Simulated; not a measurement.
## SrO, response to strain

Base system: SrO in the rock salt structure (space group Fm-3m, No. 225; a = 5.1949 Å). Axes: x, y, z lie along the cube axes.

Strains are applied to the cell and any free atomic positions relax.

Computed with DFT with PBE, PAW potentials and a 420 eV plane-wave cutoff, without spin-orbit coupling.

Notes on the quantities. energy relative to the base: free energy F.

| uniaxial strain ε_zz (%) | energy relative to the base (meV/atom) |
|---|---|
| 0 | 0.0 |
| 0.5 | 0.2 |
| 1.5 | ? |
| 2 | 3.2 |
| 2.5 | 4.9 |
| 3 | 6.9 |

### Question
Fit ΔE = Aε² + Bε³ (ε in %) to the rows shown and predict the withheld row.

### Answer
Least squares on the printed values gives A = 0.867 and B = -0.033 meV/atom (largest residual 0.0 meV/atom); this predicts 1.8 meV/atom, and the run gives 1.8 meV/atom, in agreement.

No phonon test of stability was made.
